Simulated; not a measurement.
Consider the following.

```
BAs
1.0
    0.00000     2.40463     2.41666
    2.40463     0.00000     2.41666
    2.40463     2.40463     0.00000
B As
1 1
Direct
  0.00000   0.00000   0.00000
  0.25000   0.25000   0.25000
```

No spin polarisation.

Level of theory: PBE, scalar-relativistic without spin-orbit coupling. Settings: 12×12×12 k-points, 0.05 eV Fermi–Dirac smearing.

Question: Predict the pressure (mean of the normal stresses, compression positive).

Answer: -6.5 kbar.

Question: Predict the smallest direct gap.

Answer: 3.22 eV.

The cells carry an imposed strain or load. Whether these cells are dynamically stable was not tested. The cell was made from BAs in the zinc blende structure (space group F-43m, No. 216) by this change: uniaxial strain ε_zz = +0.50 %.
